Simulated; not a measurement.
**Melt-quenched Ti20Al18C12, partly crystallised**

A CHGNet melt-quench gave the starting structure, which DFT then relaxed. It is no fully disordered glass: the metal atoms lie in four layers stacked much as in an fcc crystal, two of them near-regular square grids. The hot cell started wider than the set density and was brought back towards it in steps. It is the lowest in DFT energy of 2 quenches. It is a model cell: composition and starting density were chosen by hand, and all elements were melted together. No dispersion term was used.

All values below come from PBE, scalar-relativistic without spin-orbit coupling (plane waves to 420 eV, PAW). Geometry, pressure, stress and energy are those of the PBE run. Its sampling: a 2×2×2 Γ-centred mesh; Fermi-Dirac width 0.1 eV; no spin polarisation.

The number of atoms in the cell comes out as 50, the density (volume relaxed, without dispersion) comes out as 3.71 g/cm³ and the volume per atom is 14.19 Å^3. The pressure on a 2×2×2 Γ-centred mesh comes out as 0.06 GPa. The largest force and stress component on that mesh (the relaxation ran on one k-point at (1/4, 1/4, 1/4)) is 0.20 eV/Å and 2.6 GPa and there is no gap on a 2×2×2 Γ-centred mesh (PBE): the bands overlap, as in a metal.

Cut-offs for bonds: Ti-Ti 3.78 Å, Ti-Al 3.48 Å, Ti-C 2.58 Å, Al-Al 3.00 Å, Al-C 2.34 Å, C-C 1.66 Å. The Al-Al cut-off falls inside the first shell of Al neighbours, so slightly longer Al-Al contacts are left out and the coordination of Al would rise with a longer cut-off.

The mean coordination of Ti is 15.35 (2 with 13, 2 with 14, 8 with 15, 4 with 16, 3 with 17, 1 with 18) and the mean coordination of Al is 9.67 (1 with 6, 2 with 8, 6 with 9, 3 with 10, 5 with 11, 1 with 13). The mean coordination of C is 6.08 (11 with 6, 1 with 7), the mean Ti-Ti bond comes out as 3.073 Å (spread 0.223 Å, 80 counted) and the mean Ti-Al bond comes out as 2.984 Å (spread 0.226 Å, 86 counted).

Its density started from a set value of 3.76 g/cm³. The simulated quench (nominally 380 K/ps over its main leg) is rapid and tends to freeze in more defects than a deposited or slowly cooled glass has. One small periodic cell is one sample, and such a cell makes ordering easier; a fully disordered glass may have other coordinations and another density. The volume was free in the relaxation, at fixed shape. Stress components on the final sampling reach 2.6 GPa. On a 2×2×2 Γ-centred mesh force components of up to 0.20 eV/Å stay, since the relaxation ran on one k-point at (1/4, 1/4, 1/4).
